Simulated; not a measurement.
Step 3 of a relaxation of a melt-quenched model of amorphous Si16Al2O37 on silicon (001). It is a model cell: composition and starting density were chosen by hand.

```xyz
87
Lattice="7.7358 0.0000 0.0000 0.0000 7.7358 0.0000 0.0000 0.0000 25.2985" Properties=species:S:1:pos:R:3 pbc="T T T"
Si     1.8334     7.0512     0.4702
Si     1.9262     4.6050     0.4180
Si     6.1665     0.7441     0.1236
Si     5.9190     3.8854     0.3202
Si     0.0171     0.1452     1.7276
Si     0.0421     4.0313     1.7289
Si     3.6501     7.7485     1.7731
Si     3.8921     4.0170     1.6194
Si     7.7495     2.0596     3.0663
Si     7.6223     5.9291     3.0829
Si     3.7846     2.0447     3.0137
Si     3.8798     5.8469     3.1477
Si     1.8761     2.0357     4.4498
Si     1.8601     5.8503     4.3995
Si     5.7532     1.9609     4.3894
Si     5.7904     5.8375     4.5230
Si     1.8475     0.0487     5.7301
Si     1.8326     3.9410     5.8223
Si     5.7574     0.0411     5.8507
Si     5.7899     3.8702     5.8069
Si     7.7416     0.1481     7.2188
Si     7.6587     3.9995     7.2670
Si     3.7218     7.5577     7.0858
Si     3.8217     3.7362     7.0776
Si     0.2293     2.0835     8.6499
Si     7.4056     6.0107     8.6382
Si     4.0225     1.7333     8.3594
Si     3.4438     5.5667     8.4491
Si     2.3826     2.3120     9.8864
Si     1.5378     5.5047    10.0218
Si     5.9095     2.0315     9.7580
Si     5.2472     6.1708     9.7791
Si     1.7547     4.6796    15.2948
Si     3.1946     7.6326    11.5163
Si     1.5228     7.4762    22.5945
Si     4.1968     2.0997    17.9895
Si     5.2795     3.4219    20.4278
Si     4.5732     3.6659    10.9141
Si     6.4495     6.2517    23.4009
Si     7.6268     3.2496    20.1892
Si     4.1262     5.8393    21.4371
Si     5.8488     2.2749    12.2374
Si     4.0561     6.8505    18.3585
Si     6.9383     5.8730    14.5381
Si     4.6029     0.2740    14.1828
Si     4.7638     4.6534    16.3496
Si     0.5260     4.0486    12.6258
Si     0.9837     2.3336    17.2774
Al     2.2384     0.3310    16.4931
Al     1.4561     4.6246    22.6112
O      6.6546    -0.0201    24.0636
O      5.1125     1.7277    13.6353
O      0.2663     6.0231    22.7868
O      2.6442     1.8725    17.5052
O      4.8058     0.6011    18.2003
O      5.4074     5.1141    11.0370
O      7.4280     2.6335    12.6531
O      4.3836     4.2194    21.5360
O      7.2789     5.2881    13.0529
O      1.0148     3.7036    21.2373
O      1.1714     3.8027    16.5318
O      4.9444     5.7337    17.5534
O      4.1497     2.8701    19.4115
O      0.5966     2.6610    18.8478
O      1.9801     7.6223    24.2090
O      4.7550     0.0518     0.5279
O      6.4065     2.2904    20.8792
O      4.8527     3.1042    16.8879
O      6.0270     7.2048    14.4364
O      0.7408     6.0386    15.2394
O      2.5206     1.3750    11.2963
O      3.6791     0.4375    15.4908
O      1.8605     4.0236    24.1705
O      4.0453     6.4371    19.9415
O      1.0998     4.2373    11.0910
O      2.0025     6.5954    11.1621
O      2.6399     6.0088    22.1738
O      5.3571     6.5397    22.2235
O      3.3445     4.9783    15.5584
O      6.0043     2.3319    25.0109
O      6.0292     4.9668    24.3183
O      2.5529     6.8932    17.7510
O      1.6741     3.9733    13.8074
O      6.4695     4.4094    19.7907
O      6.0508     4.7767    15.3578
O      4.5516     7.4723    10.5901
O      3.6404     7.3268    13.0448
```

All values below come from PBE, scalar-relativistic without spin-orbit coupling (plane waves to 420 eV, PAW). Sampling: a 2×2×1 Γ-centred mesh; Fermi-Dirac width 0.05 eV; no spin polarisation.

### Question
List the forces that the calculation returns.

### Answer

```csv
atom,Fx,Fy,Fz
Si1,0.01,0.10,0.02
Si2,-0.02,-0.04,-0.08
Si3,0.15,0.00,0.06
Si4,0.00,0.00,-0.20
Si5,-0.02,-0.01,-0.02
Si6,0.02,0.01,0.02
Si7,-0.01,0.01,0.01
Si8,0.02,0.01,0.00
Si9,-0.03,0.01,0.01
Si10,0.00,-0.02,0.00
Si11,0.00,0.03,-0.01
Si12,0.04,0.05,-0.01
Si13,0.03,0.04,0.00
Si14,0.01,0.00,-0.01
Si15,-0.01,0.01,0.00
Si16,0.04,0.01,0.01
Si17,0.00,0.02,0.00
Si18,0.03,0.06,-0.01
Si19,0.00,0.03,0.01
Si20,0.01,0.00,0.01
Si21,0.01,0.09,0.06
Si22,-0.01,0.01,0.04
Si23,0.02,-0.07,0.01
Si24,-0.01,-0.11,-0.01
Si25,0.11,0.21,-0.04
Si26,0.07,0.02,0.01
Si27,0.05,-0.07,0.08
Si28,0.08,-0.04,-0.02
Si29,0.49,-0.05,0.35
Si30,-0.20,0.01,0.17
Si31,0.04,0.03,0.16
Si32,-0.22,-0.06,-0.01
Si33,0.15,0.12,0.03
Si34,0.12,0.07,0.05
Si35,0.00,0.58,0.10
Si36,0.04,0.02,0.01
Si37,0.01,0.09,0.05
Si38,0.14,0.01,-0.24
Si39,0.31,0.16,-0.39
Si40,0.27,0.07,0.07
Si41,-0.05,0.01,-0.05
Si42,-0.22,-0.15,0.54
Si43,0.08,-0.05,0.00
Si44,0.00,-0.02,0.08
Si45,-0.05,0.18,0.23
Si46,-0.04,0.04,-0.04
Si47,-0.13,-0.10,0.18
Si48,0.43,0.16,0.18
Al49,0.13,-0.13,0.08
Al50,0.02,0.45,-0.17
O51,-0.14,-0.13,0.10
O52,0.38,-0.01,-0.71
O53,-0.36,-0.44,0.14
O54,-0.04,0.04,0.04
O55,-0.01,-0.06,-0.07
O56,-0.21,-0.07,0.18
O57,-0.38,0.33,-0.21
O58,0.04,-0.02,-0.04
O59,-0.02,0.07,-0.09
O60,-0.01,-0.15,0.07
O61,-0.28,-0.29,-0.20
O62,-0.08,-0.03,0.02
O63,0.07,-0.07,-0.03
O64,-0.46,-0.19,-0.22
O65,-0.09,-0.05,-0.04
O66,-0.09,0.06,-0.10
O67,0.07,-0.04,-0.01
O68,0.17,-0.07,0.05
O69,0.00,0.05,0.04
O70,0.04,0.00,0.05
O71,0.02,0.19,-0.22
O72,-0.36,-0.19,-0.20
O73,-0.04,-0.03,0.08
O74,-0.05,0.02,0.01
O75,0.03,0.14,-0.10
O76,0.04,-0.03,-0.15
O77,0.19,-0.45,0.01
O78,-0.10,-0.12,0.17
O79,0.00,-0.16,0.03
O80,-0.05,0.04,0.07
O81,0.00,-0.03,0.28
O82,-0.01,0.03,-0.02
O83,-0.08,-0.06,-0.04
O84,0.02,-0.08,-0.01
O85,0.02,-0.07,-0.03
O86,-0.14,0.11,-0.19
O87,0.06,-0.04,0.02
```
(forces in eV/Å)
